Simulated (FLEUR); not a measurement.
A self-consistent single point of Cu₂WSe₄ (I-42m, 7 atoms in the cell) with FLEUR.

Computed with PBEsol, all-electron FLAPW (FLEUR), scalar-relativistic valence run with FLEUR.

The change in words: lattice scaled by 0.98. Reference geometry:
```
CELL_PARAMETERS angstrom
     -2.78005     2.78005     5.60677
      2.78005    -2.78005     5.60677
      2.78005     2.78005    -5.60677
ATOMIC_POSITIONS crystal
  Cu 0.00000 0.50000 0.50000
  Cu 0.50000 0.00000 0.50000
  W  0.00000 0.00000 0.00000
  Se 0.88287 0.36733 0.00000
  Se 0.63267 0.63267 0.51554
  Se 0.36733 0.88287 0.00000
  Se 0.11713 0.11713 0.48446
```

Reference input (self-consistent single point, DFT, PBEsol, all-electron FLAPW (FLEUR), scalar-relativistic valence): Kmax = 3.9 1/bohr; GmaxXC = 13.7 1/bohr; xcFunctional = PBEs; jspins = 1; l_soc = F; mode = hist; fermiSmearingEnergy = 0.00036749 Htr; mesh (inpgen div1-3) = 3 3 3; inpgen gamma flag = false; Gmax = 13.7 1/bohr; numbands = 0; maxIterBroyd = 15. This run's input differs from it in these lines:

```diff
@@ -3,5 +3,5 @@
 &input film=f /
--5.2535425614 5.2535425614 10.5952502951
-5.2535425614 -5.2535425614 10.5952502951
-5.2535425614 5.2535425614 -10.5952502951
+-5.1484718991 5.1484718991 10.3833458562
+5.1484718991 -5.1484718991 10.3833458562
+5.1484718991 5.1484718991 -10.3833458562
 1.0
@@ -49,5 +49,5 @@
          <bravaisMatrix>
-            <row-1>   -5.2535425613999998     5.2535425613999998    10.5952502950999996</row-1>
-            <row-2>    5.2535425613999998    -5.2535425613999998    10.5952502950999996</row-2>
-            <row-3>    5.2535425613999998     5.2535425613999998   -10.5952502950999996</row-3>
+            <row-1>   -5.1484718990999996     5.1484718990999996    10.3833458562000001</row-1>
+            <row-2>    5.1484718990999996    -5.1484718990999996    10.3833458562000001</row-2>
+            <row-3>    5.1484718990999996     5.1484718990999996   -10.3833458562000001</row-3>
          </bravaisMatrix>
```

The program printed (abridged):

```
 Iteration:     1   Distance:      27.17841025 me/bohr^3
 Iteration:     2   Distance:      12.65863506 me/bohr^3
 Iteration:     3   Distance:       7.87375164 me/bohr^3
 Iteration:     4   Distance:       9.98553031 me/bohr^3
 Iteration:     5   Distance:       2.57936882 me/bohr^3
   [... 13 lines left out ...]
 Iteration:    19   Distance:       0.00016720 me/bohr^3
 Iteration:    20   Distance:       0.00005299 me/bohr^3
 Iteration:    21   Distance:       0.00002611 me/bohr^3
 Iteration:    22   Distance:       0.00000946 me/bohr^3
 Reset of history
 Run finished successfully
 Stop message:
   Structural relaxation: new displacements generated

[file out, last iteration]
             iter=     23
[...]
          total density-effective poten   -4.8947290968E+04
          total charge density-energy d   -7.9874804886E+02
 Updated energy parameters for spin:           1
[...]
 fermi energy and band-weighting factors:
   [... 7 lines left out ...]

[...]
FERMIE:
          first approx. to ef    (T=0)  :   0.185549 htr   (energy of the highest occ. eigenvalue)
          number of occ. states  (T=0)  :        300
          first approx. to seigv (T=0)  : -72.502826 htr
          sum of weights of occ. states :  50.000000
          sum of semicore charge        :   0.000000 e
FERHIS:  Fermi-Energy by histogram:
          bandgap                     :   0.062236 htr
   [... lines left out ...]
          charge neutrality (T=0)     :   0.000000    (zero if the highest occ. eigenvalue is "entirely" occupied)
 Direct bandgap for spin            1 :    6.9069910858062994E-002  Htr
 ---->    free energy=                    -29183.2038719344 htr
   [... lines left out ...]
 TOTAL FORCE FOR ATOM TYPE=  1  X=  5.148   Y=  0.000   Z=  0.000
                       FX_TOT= 0.000000 FY_TOT= 0.000000 FZ_TOT= 0.000000
 TOTAL FORCE FOR ATOM TYPE=  2  X=  0.000   Y=  0.000   Z=  0.000
                       FX_TOT= 0.000000 FY_TOT= 0.000000 FZ_TOT= 0.000000
 TOTAL FORCE FOR ATOM TYPE=  3  X=  2.494   Y= -2.494   Z=  2.598
                       FX_TOT= 0.011934 FY_TOT=-0.011934 FZ_TOT= 0.019286
```

The run converged in 22 iterations. FLEUR gives forces in its relaxation mode, with a further iteration, so its stop message speaks of a relaxation. Against the reference run the free energy rises by 18.6 meV/atom, the largest force goes from 0.150 to 1.318 eV/Å and the gap on the mesh goes from 1.610 to 1.694 eV.

The starting cell comes from a database of computed structures (which also holds hypothetical and non-ambient phases and stackings), without a prior relaxation at this level. For this run, on top of that: lattice scaled by 0.98. Spin-orbit coupling is off. Values depend on the basis (sphere radii, cutoffs, local orbitals), which need not be converged. Forces in this geometry exceed 1 eV/Å.

Cost on one core of a shared machine: roughly 5 min.
